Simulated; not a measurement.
Unnamed-code run on AlFe3 (I4mm, 4 atoms in the cell): self-consistent single point.

Method: PBEsol, harder PAW files (source: dft) made with PBE (plane waves; the unnamed code).

The change in words: lattice scaled by 0.98; basis.ecutwfc: 420 eV → 1800 eV; hamiltonian.pseudopotentials: {kind: paw} (the program's default PAW files) → {kind: paw, source: dft}. Reference geometry:
```
AlFe3
1.0
    0.00000     2.87270     2.87270
    2.87270     0.00000     2.87270
    2.87270     2.87270     0.00000
Al Fe
1 3
Direct
  0.00870   0.00870   0.99130
  0.50000   0.50000   0.50000
  0.25000   0.25000   0.25000
  0.75000   0.75000   0.75000
```
Moments meant for the start (each program seeds them in its own way; μB, in the order of the atoms Al Fe Fe Fe): 0.0 4.0 4.0 4.0.

Reference input (self-consistent single point, DFT, PBEsol, plane waves, default PAW files made with PBE): basis.ecutwfc = 420 eV; kpoints.mp_grid.grid = 6 6 6; hamiltonian.xc = pbesol; hamiltonian.pseudopotentials = {kind: paw} (the program's default PAW files); magnetization.spin_polarized = true; scf.occupations.method = fermi_dirac; scf.occupations.width = 0.1 eV. This run's input differs from it in these lines:

Unnamed-code input:
```diff
@@ -2,12 +2,12 @@
   lattice:
-    - [0.000000, 2.872704, 2.872704]
-    - [2.872704, 0.000000, 2.872704]
-    - [2.872704, 2.872704, 0.000000]
+    - [0.000000, 2.815250, 2.815250]
+    - [2.815250, 0.000000, 2.815250]
+    - [2.815250, 2.815250, 0.000000]
   atoms:
-    - { symbol: Al, position_ang: [0.000000, 0.000000, 0.050002] }
-    - { symbol: Fe, position_ang: [2.872704, 2.872704, 2.872704], spin: 4.0 }
-    - { symbol: Fe, position_ang: [1.436352, 1.436352, 1.436352], spin: 4.0 }
-    - { symbol: Fe, position_ang: [4.309056, 4.309056, 4.309056], spin: 4.0 }
+    - { symbol: Al, position_ang: [0.000000, 0.000000, 0.049002] }
+    - { symbol: Fe, position_ang: [2.815250, 2.815250, 2.815250], spin: 4.0 }
+    - { symbol: Fe, position_ang: [1.407625, 1.407625, 1.407625], spin: 4.0 }
+    - { symbol: Fe, position_ang: [4.222875, 4.222875, 4.222875], spin: 4.0 }
 basis:
-  ecutwfc: 420.0
+  ecutwfc: 1800.0
 kpoints:
@@ -19,2 +19,3 @@
     kind: paw
+    source: dft
 magnetization:
```

Output (repeated stretches shortened):

```
SCF iter   1: F=—  HF=-15773.636196 eV  |F-HF|=—  |Δ(HF+E_count)|=         —  Δρ=1.68e-1 (↑1.68e-1 ↓1.27e-1)  dr2=1.17e0  dr2_m=8.71e0  M=6.104 μB ∫|m|=6.393 μB  β_m=0.30  ethr=1.96e-3  ⟨swp⟩=1.0  Hψ=13326  notcnv=0
Mixer restart at iter 1: flushing history
all-band conjugate gradients solve this SCF's bands
preconditioner: auto → Kerker (q_TF=auto, 2.858 Å⁻¹)
spin=Collinear: Kerker preconditioning applied to the charge; magnetization (m = ρ↑ − ρ↓) channel mixes plain (no charge-response kernel on spin).
   [... lines left out ...]
SCF iter  11: F=—  HF=-15772.096134 eV  |F-HF|=—  |Δ(HF+E_count)|=   3.77e-8  Δρ=6.21e-6 (↑4.68e-6 ↓6.21e-6)  dr2=2.42e-8  dr2_m=7.11e-9  M=5.526 μB ∫|m|=5.993 μB  β_m=0.95  ethr=4.81e-11  ⟨swp⟩=2.0  Hψ=4226  notcnv=0  defer=197
SCF iter  12: F=-15772.096134 eV  HF=-15772.096134 eV  |F-HF|=1.22e-8  |Δ(HF+E_count)|=   7.21e-9  Δρ=2.90e-6 (↑2.90e-6 ↓2.68e-6)  dr2=1.18e-8  dr2_m=4.77e-10  M=5.526 μB ∫|m|=5.993 μB  ethr=4.09e-11  ⟨swp⟩=8.2  Hψ=9733  notcnv=0
SCF 1 converged in 12 iterations: F = -15772.096134 eV  dr2 = 1.18e-8
Magnetization: 5.5264 μB (32.2632 up, 26.7368 down)
Absolute magnetization: 5.9932 μB (∫|ρ↑−ρ↓|, with the PAW one-centre terms)
Spin contamination: 0.0984 ħ² per cell (⟨S²⟩ above its minimum at these occupations)
Per-site moments (μB) at R_I (Å): [(-0.06027811149349848, 0.994174014179432), (2.2853839711793795, 1.005707182426708), (1.7083567133180733, 0.994174014179432), (1.708356713318073, 0.9941740141794322)]
Free energy (F): -15772.096134 eV
Internal energy: -15771.959455 eV  (E = F + TS)
E sigma→0 (E₀):  -15772.027795 eV
Entropy (-TS):   -0.136679 eV (-34.170 meV/atom)
Fermi energy:    18.068720 eV
--- Forces (eV/Å), atoms counted from 1 ---
  atom   1  Al    -0.00000000     0.00000000    -0.56983140
  atom   2  Fe     0.00000000     0.00000000     0.07501073
   [... lines left out ...]
  atom   4  Fe     0.00000000     0.00000000     0.24741066
--- Stress (GPa, compression-positive) ---
        2.855374       0.000000      -0.000000
        0.000000       2.855374      -0.000000
       -0.000000       0.000000       2.785314
  P = ⅓ Tr σ = 2.8320 GPa (28.320 kbar)
  The stress holds the Pulay correction. Without it, at fixed plane waves, as pw.x and ABINIT print it: P = 2.8307 GPa
```

The run converged in 12 iterations. Against the reference run the pressure goes from -7.13 to 2.83 GPa, the largest force goes from 0.480 to 0.570 eV/Å and the size of the net moment goes from 1.50 to 1.38 μB/atom.

The starting cell comes from a database of computed structures (which also holds hypothetical and non-ambient phases and stackings), without a prior relaxation at this level. Its lattice was rescaled by up to half a per cent. One atom was moved a little off its site on purpose. For this run, on top of that: lattice scaled by 0.98. The magnetic order is the one reached from the typed start; others were not searched systematically. The unnamed code's pressure includes its estimate of the finite-basis (Pulay) stress.

Cost on one core of a shared machine: roughly 80 s.
